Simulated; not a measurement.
Cell and atoms of liquid or glassy (it is in mid-quench) Zr20O40: The frame is taken from the quench, at a set temperature of 2392 K (mean kinetic temperature of the ramp that ends there 2633 K), run with the CHGNet potential and a short-range wall. O atoms were pushed apart under 1.9 Å during the dynamics, to hinder bonds among them. The volume is set by the preparation, not predicted. It is a model cell: composition and starting density were chosen by hand, and all elements were melted together. The stretch lasted under a few ps.

```
CELL_PARAMETERS angstrom
      9.41021     0.00000     0.00000
      0.00000     9.41021     0.00000
      0.00000     0.00000     9.41021
ATOMIC_POSITIONS crystal
  Zr 0.47771 0.86561 0.08943
  Zr 0.91442 0.22602 0.13853
  Zr 0.72056 0.96838 0.82343
  Zr 0.08572 0.60478 0.12515
  Zr 0.73396 0.59332 0.13094
  Zr 0.07846 0.76992 0.71144
  Zr 0.00243 0.42056 0.83086
  Zr 0.55497 0.61827 0.61720
  Zr 0.60184 0.32216 0.86214
  Zr 0.38563 0.88974 0.76700
  Zr 0.31854 0.26345 0.58970
  Zr 0.35962 0.60780 0.34639
  Zr 0.22667 0.20725 0.24466
  Zr 0.04876 0.95906 0.99951
  Zr 0.56771 0.93652 0.39310
  Zr 0.98452 0.11770 0.58674
  Zr 0.01656 0.47742 0.46552
  Zr 0.63334 0.27966 0.39650
  Zr 0.38275 0.52824 0.93115
  Zr 0.98747 0.84701 0.35523
  O  0.24564 0.03034 0.07446
  O  0.92795 0.55342 0.30381
  O  0.08671 0.34157 0.13242
  O  0.56884 0.43994 0.03717
  O  0.16266 0.68621 0.28861
  O  0.61534 0.36981 0.59888
  O  0.59201 0.74807 0.21311
  O  0.62441 0.82341 0.67152
  O  0.39589 0.36364 0.78500
  O  0.03230 0.06661 0.27818
  O  0.97488 0.90272 0.55987
  O  0.55133 0.51008 0.31582
  O  0.32846 0.70255 0.70550
  O  0.34713 0.47828 0.53539
  O  0.77382 0.35535 0.19147
  O  0.12499 0.59711 0.88394
  O  0.41899 0.19876 0.39419
  O  0.51623 0.99206 0.88879
  O  0.93913 0.08782 0.77991
  O  0.11486 0.32848 0.67078
  O  0.38143 0.88254 0.27185
  O  0.00108 0.78959 0.13735
  O  0.85704 0.30510 0.92762
  O  0.33673 0.71441 0.97176
  O  0.88551 0.48926 0.65771
  O  0.79490 0.81239 0.43252
  O  0.59501 0.04176 0.17416
  O  0.18018 0.09485 0.55882
  O  0.12942 0.32471 0.40058
  O  0.67394 0.15398 0.76377
  O  0.91100 0.78868 0.85233
  O  0.07531 0.65204 0.54102
  O  0.31322 0.50974 0.15134
  O  0.42862 0.97945 0.57510
  O  0.44642 0.73355 0.45691
  O  0.86306 0.03789 0.02739
  O  0.56458 0.59450 0.82247
  O  0.73870 0.11542 0.43343
  O  0.18831 0.92147 0.83101
  O  0.85992 0.58735 0.98289
```

Method: PBE, scalar-relativistic without spin-orbit coupling (plane waves to 420 eV, PAW). Sampling: the zone centre alone; Fermi-Dirac width 0.1 eV; no spin polarisation.

Q: What static pressure (without the ions' kinetic part) does the frame have on this sampling and cutoff?

A: 0.31 GPa

Q: List the forces that the calculation returns.

A: 
| atom | Fx | Fy | Fz |
|---|---|---|---|
| Zr1 | -1.89 | 3.07 | 1.93 |
| Zr2 | -3.13 | -1.11 | -1.55 |
| Zr3 | 2.75 | -1.77 | -0.78 |
| Zr4 | 0.55 | -3.29 | -2.08 |
| Zr5 | -2.31 | -3.32 | 3.61 |
| Zr6 | -1.48 | -0.47 | 2.24 |
| Zr7 | -2.24 | 1.35 | -2.45 |
| Zr8 | -0.85 | -0.20 | -0.97 |
| Zr9 | 2.18 | 1.06 | -2.68 |
| Zr10 | -0.06 | -0.30 | -4.27 |
| Zr11 | -0.31 | 1.62 | -0.19 |
| Zr12 | 0.05 | -4.14 | -1.19 |
| Zr13 | 0.67 | -2.03 | -0.01 |
| Zr14 | 1.07 | -2.24 | -1.42 |
| Zr15 | -0.84 | -1.47 | 0.07 |
| Zr16 | -0.85 | 0.43 | 0.32 |
| Zr17 | -2.22 | 1.39 | 4.75 |
| Zr18 | -2.93 | 4.29 | -0.48 |
| Zr19 | -0.97 | 0.49 | 0.93 |
| Zr20 | -1.74 | -1.65 | 1.10 |
| O21 | -1.29 | 2.36 | 1.26 |
| O22 | -1.64 | 1.13 | -3.36 |
| O23 | 1.31 | -0.17 | -1.09 |
| O24 | -0.02 | -0.27 | -0.79 |
| O25 | 0.44 | 1.17 | 2.42 |
| O26 | -0.13 | 0.19 | -0.91 |
| O27 | 2.37 | -0.58 | -1.81 |
| O28 | 0.68 | 0.15 | 1.17 |
| O29 | 0.34 | -2.36 | 1.03 |
| O30 | 0.36 | 0.72 | -0.29 |
| O31 | 1.97 | 1.62 | 1.88 |
| O32 | 1.42 | -1.85 | 1.01 |
| O33 | 0.21 | -0.90 | -0.52 |
| O34 | -0.20 | -0.64 | -1.26 |
| O35 | -1.29 | 0.04 | 2.44 |
| O36 | -0.14 | -1.92 | 0.71 |
| O37 | -0.19 | 0.83 | -1.14 |
| O38 | 1.20 | -0.47 | 2.91 |
| O39 | 0.42 | -0.91 | -0.30 |
| O40 | -0.13 | -0.31 | 0.63 |
| O41 | -0.27 | 0.94 | -0.23 |
| O42 | -1.31 | 2.89 | -1.28 |
| O43 | -0.21 | 0.17 | 0.92 |
| O44 | 1.57 | 4.85 | 1.95 |
| O45 | 0.82 | -1.00 | 0.37 |
| O46 | -0.66 | 0.15 | -3.52 |
| O47 | -0.59 | -1.14 | 1.42 |
| O48 | 1.56 | 0.27 | -0.28 |
| O49 | 2.30 | -3.01 | -1.53 |
| O50 | -0.18 | 0.46 | -0.39 |
| O51 | 1.17 | 3.02 | -1.36 |
| O52 | 1.39 | 1.45 | -0.74 |
| O53 | -1.36 | -1.10 | -1.91 |
| O54 | 0.58 | 1.28 | 0.28 |
| O55 | 4.08 | 3.50 | 3.73 |
| O56 | -1.13 | 0.72 | 0.64 |
| O57 | 0.30 | -1.17 | 0.61 |
| O58 | 1.14 | -0.83 | 0.68 |
| O59 | -1.34 | 0.32 | -0.81 |
| O60 | 1.02 | -1.30 | 0.61 |
(forces in eV/Å)
